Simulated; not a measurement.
Consider Ge in the diamond structure (space group Fd-3m, No. 227).

```xyz
2
Lattice="0.0000 2.8381 2.8381 2.8381 0.0000 2.8381 2.8381 2.8381 0.0000" Properties=species:S:1:pos:R:3 pbc="T T T"
Ge     0.0000     0.0000     0.0000
Ge     1.4190     1.4190     1.4190
```

Method: PBEsol (plane waves to 420 eV, PAW, no spin-orbit coupling).

One change was made to it. Results:

```csv
quantity,base,after
"valley order (the lowest conduction-band minima on the path, energy above the VBM, named in the base's zone)",–,"Γ 0.16 eV; L along ⟨111⟩ 0.18 eV; a point along ⟨100⟩, about 0.9 Å⁻¹ from Γ 0.45 eV"
volume per atom,22.86 Å³,22.20 Å³
```

Which change produced these results?
(A) pressure 9 GPa
(B) pressure 2.1 GPa
(C) pressure 15 GPa

B, pressure 2.1 GPa. For comparison, the valley order in the other runs: pressure 15 GPa gives a point along ⟨100⟩, about 0.9 Å⁻¹ from Γ 0.25 eV; L along ⟨111⟩ 0.59 eV; Γ 1.36 eV; pressure 9 GPa gives a point along ⟨100⟩, about 0.9 Å⁻¹ from Γ 0.33 eV; L along ⟨111⟩ 0.42 eV; Γ 0.87 eV.

The base has no valley order because PBEsol closes the gap of unloaded Ge, which is really a semiconductor with its lowest conduction-band minimum at L. The same underestimate puts Γ below L at 2.1 GPa. Load acts through the strain it causes; cell and atoms are relaxed under it. Whether these cells are dynamically stable was not tested. Measured, Ge leaves this structure (for the β-tin structure) near 10.6 GPa (room temperature; as listed in arXiv:1906.07825).

The program is an electronic-structure code.
